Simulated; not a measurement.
System: interstitial Cu in spinel MgAl2O4 (charge state +1). Computed with PBE, PAW (plane waves to 420 eV).

Cell of 56 host sites held at the relaxed PBE lattice; the Γ point alone; Fermi-Dirac width 0.01 eV, spin-restricted; finite-size errors left in. Static, classical nuclei. The charge state is imposed; whether it is stable for some Fermi level was not computed. Sites that were not tried may lie lower.

Barriers: single points on a 2×2×2 k-point mesh shifted by half a step at the bands' geometries.

Relaxed starting cell (atoms counted from 1):

```xyz
57
Lattice="8.1689 0.0000 0.0000 0.0000 8.1689 0.0000 0.0000 0.0000 8.1689" Properties=species:S:1:pos:R:3 pbc="T T T"
Mg    -0.2572    -0.1298     4.1380
Mg     2.0438     6.1790     2.0626
Al     3.3802     1.0309     2.7479
Al     5.1206     7.0974     3.0753
Al     7.1174     7.1403     0.9915
Al     0.9483     1.0096     1.0024
O      0.8879     7.2579     0.9123
O      2.9245     1.1270     1.0312
O      5.0969     0.9353     3.2043
O      1.1311     2.9650     1.0957
O      3.2198     7.3475     3.1705
O      2.9582     2.8835     2.9087
O      7.2174     0.8960     0.8699
O      0.7330     1.1739     2.8663
Mg    -0.0156     4.1367     0.0020
Mg     1.9908     2.1920     6.3867
Al     3.0714     5.1298     7.1721
Al     5.1376     3.0906     7.1804
Al     7.1436     3.0924     5.1200
Al     1.0334     5.1154     5.0956
O      0.9249     3.1730     4.9984
O      2.9644     5.2293     5.2021
O      4.9969     5.0138     7.2902
O      1.1303     7.0577     5.2041
O      3.2180     3.2500     7.3069
O      2.9403     6.9949     7.0623
O      7.2790     5.0213     4.9902
O      1.1386     5.2093     7.0188
Mg     4.1025    -0.0145    -0.0795
Mg     6.1271     6.0943     6.1444
Al     7.1409     1.0310     7.1569
Al     1.0089     7.1382     7.1543
Al     3.1225     7.1215     5.1664
Al     5.1264     1.0524     5.1807
O      5.0331     7.2657     4.9976
O      7.0269     1.1614     5.2483
O      0.8805     0.9005     7.2710
O      5.2167     2.9731     5.2411
O      7.2557     7.2460     7.2407
O      7.0572     2.9849     7.0422
O      3.2630     0.8880     5.3972
O      5.2595     1.1661     7.0807
Mg     4.0663     4.0516     4.0851
Mg     6.2078     2.0765     2.0263
Al     7.1255     5.1011     3.0576
Al     0.9625     3.1094     3.0063
Al     3.0538     3.1338     1.0080
Al     5.0894     5.1155     1.0395
O      4.9892     3.1769     0.9441
O      7.0077     5.2171     1.1324
O      0.9268     5.0015     3.1645
O      5.1849     7.0541     1.1398
O      7.2355     3.2358     3.1884
O      6.9908     6.9812     2.9111
O      3.1626     5.0235     0.9481
O      5.1806     5.2074     2.9664
Cu     1.7967     1.0311     4.3331
```
Cell charge +1.

End state 1 differs by these moves (Å; atoms that move under 0.08 Å are left out):

| atom | element | Δx | Δy | Δz |
|---|---|---|---|---|
| 1 | Mg | 0.00 | 0.19 | -0.19 |
| 3 | Al | -0.26 | 0.05 | 0.29 |
| 4 | Al | 0.00 | 0.07 | -0.07 |
| 6 | Al | 0.09 | 0.00 | 0.03 |
| 8 | O | 0.04 | -0.01 | 0.11 |
| 11 | O | 0.00 | -0.09 | 0.09 |
| 12 | O | -0.02 | 0.10 | 0.00 |
| 13 | O | 0.06 | 0.01 | 0.06 |
| 14 | O | 0.40 | -0.05 | 0.10 |
| 16 | Mg | 0.00 | 0.11 | -0.11 |
| 20 | Al | -0.09 | -0.03 | 0.00 |
| 22 | O | -0.04 | -0.11 | 0.01 |
| 24 | O | -0.40 | -0.10 | 0.05 |
| 26 | O | 0.02 | 0.00 | -0.10 |
| 27 | O | -0.06 | -0.06 | -0.01 |
| 30 | Mg | 0.08 | 0.02 | 0.01 |
| 33 | Al | 0.26 | -0.29 | -0.05 |
| 39 | O | -0.02 | 0.03 | 0.08 |
| 41 | O | 0.00 | 0.43 | -0.43 |
| 44 | Mg | -0.08 | -0.01 | -0.02 |
| 53 | O | 0.02 | -0.08 | -0.03 |
| 57 | Cu | 0.00 | -0.78 | 0.78 |

**Question.** Give the forward and backward barriers to end state 1 at the level PBE, PAW.

**Answer.** forward 0.17 eV, backward 0.17 eV; at the saddle point atom 57 has neighbours 2 Al at 2.33; Mg at 2.23; 2 O at 1.90, O at 1.92, O at 2.26 Å. The saddle point's order was not checked, and it lies on a symmetry element of the cell, where a band can be held.

End state 2 differs by these moves (Å; atoms that move under 0.08 Å are left out):

```tsv
atom	element	Δx	Δy	Δz
1	Mg	0.00	0.09	0.09
2	Mg	-0.05	-0.30	-0.16
3	Al	0.00	0.32	0.32
6	Al	0.01	0.08	-0.02
8	O	0.03	0.06	0.18
11	O	0.04	-0.48	0.04
12	O	-0.03	0.18	0.06
16	Mg	0.05	-0.16	-0.30
25	O	-0.06	-0.10	-0.07
29	Mg	-0.04	0.02	0.12
41	O	-0.04	0.04	-0.48
42	O	-0.08	-0.04	-0.02
43	Mg	0.04	0.12	0.02
46	Al	-0.01	-0.02	0.08
55	O	0.06	-0.07	-0.10
56	O	0.08	-0.02	-0.04
57	Cu	0.00	-1.27	-1.27
```

**Question.** Give the forward and backward barriers to end state 2 at the level PBE, PAW.

**Answer.** forward 0.19 eV, backward 0.19 eV; at the saddle point atom 57 has neighbours Al at 2.25; Mg at 2.22; O at 1.84, O at 1.93, 2 O at 2.07 Å. The saddle point's order was not checked, and it lies on a symmetry element of the cell, where a band can be held.

End state 3 differs by these moves (Å; atoms that move under 0.08 Å are left out):

| atom | element | Δx | Δy | Δz |
|---|---|---|---|---|
| 1 | Mg | 0.00 | 0.27 | -0.10 |
| 2 | Mg | -0.05 | -0.19 | -0.27 |
| 3 | Al | -0.26 | 0.03 | 0.26 |
| 4 | Al | 0.01 | 0.03 | -0.08 |
| 8 | O | 0.02 | 0.06 | 0.08 |
| 11 | O | 0.04 | -0.05 | -0.39 |
| 12 | O | 0.01 | 0.07 | 0.06 |
| 13 | O | 0.04 | 0.04 | 0.06 |
| 14 | O | 0.40 | -0.05 | 0.10 |
| 15 | Mg | 0.00 | -0.09 | 0.00 |
| 16 | Mg | 0.05 | -0.19 | -0.27 |
| 17 | Al | -0.02 | -0.08 | -0.01 |
| 20 | Al | -0.07 | -0.04 | 0.07 |
| 22 | O | -0.01 | 0.07 | 0.06 |
| 24 | O | -0.40 | -0.05 | 0.10 |
| 25 | O | -0.06 | -0.09 | -0.08 |
| 26 | O | -0.02 | 0.06 | 0.08 |
| 27 | O | -0.04 | -0.08 | 0.00 |
| 29 | Mg | 0.00 | 0.04 | 0.16 |
| 30 | Mg | 0.08 | 0.01 | 0.00 |
| 33 | Al | 0.26 | 0.03 | 0.26 |
| 34 | Al | -0.01 | 0.03 | -0.08 |
| 39 | O | -0.04 | 0.04 | 0.06 |
| 41 | O | -0.04 | -0.05 | -0.39 |
| 42 | O | -0.07 | -0.04 | -0.05 |
| 44 | Mg | -0.08 | 0.01 | 0.00 |
| 46 | Al | 0.07 | -0.04 | 0.07 |
| 47 | Al | 0.02 | -0.08 | -0.01 |
| 52 | O | 0.07 | -0.04 | -0.05 |
| 53 | O | 0.04 | -0.08 | 0.00 |
| 55 | O | 0.06 | -0.09 | -0.08 |
| 57 | Cu | 0.00 | -2.05 | -0.49 |

**Question.** Estimate the forward and backward barriers to end state 3 that PBE, PAW returns for this input.

**Answer.** forward 0.18 eV, backward 0.18 eV; at the saddle point atom 57 has neighbours 2 Al at 2.31; Mg at 2.22; 2 O at 1.88, O at 2.05, O at 2.06 Å. The saddle point's order was not checked, and it lies on a symmetry element of the cell, where a band can be held.
